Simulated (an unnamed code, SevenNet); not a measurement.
## Fluorite HfO₂ (high-temperature phase): equilibrium lattice constant a by level of theory

No measured value is used here.

| level (code) | value (Å) |
|---|---|
| SevenNet-l3i5 | 5.076 |
| LDA (unnamed code) | 5.001 |
| PBE (unnamed code) | 5.097 |
| PBEsol (unnamed code) | 5.044 |
| PBE-D3(BJ) (unnamed code) | 5.072 |
| PBE-D4 (unnamed code) | 5.075 |
| r²SCAN-D4 (unnamed code) | 5.050 |
| B3LYP (VWN-RPA form) (unnamed code) | 5.098 |
| r²SCAN0 (unnamed code) | 5.038 |
| Hartree–Fock (unnamed code) | 5.091 |

Density-functional levels without +SOC have no spin–orbit coupling. At every level here, SevenNet-l3i5 included, symmetry holds this phase in the static calculation, where it need not be a minimum. Cutoffs and k meshes differ between the levels. The unnamed code's density-functional and Hartree–Fock values are scalar-relativistic unless marked +SOC, with PAW data made under PBE.

Machine-learned potentials (SevenNet-l3i5) are trained on DFT data: a solid inside that data is no test of them.

The unnamed code is a first-principles code.
